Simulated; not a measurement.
Given:

```xyz
2
Lattice="0.0000 2.6941 2.6941 2.6941 0.0000 2.6941 2.6941 2.6941 0.0000" Properties=species:S:1:pos:R:3 pbc="T T T"
As     4.0411     4.0411     4.0411
Al     0.0000     0.0000     0.0000
```

No spin polarisation.

Method: r2SCAN, PAW, cutoff 500 eV, no spin-orbit coupling, earlier PAW set. k-mesh 10×10×10 (Γ-centred); smearing 0.05 eV (Fermi–Dirac).

Q: What is the computed band gap?

A: 1.53 eV.

Q: What gap character does the calculation give?

A: Indirect, Γ → X.

The cells carry an imposed strain or load. No phonon test of stability was made. The cell was made from AlAs in the zinc blende structure (space group F-43m, No. 216) by this change: isotropic strain −5.08 %.
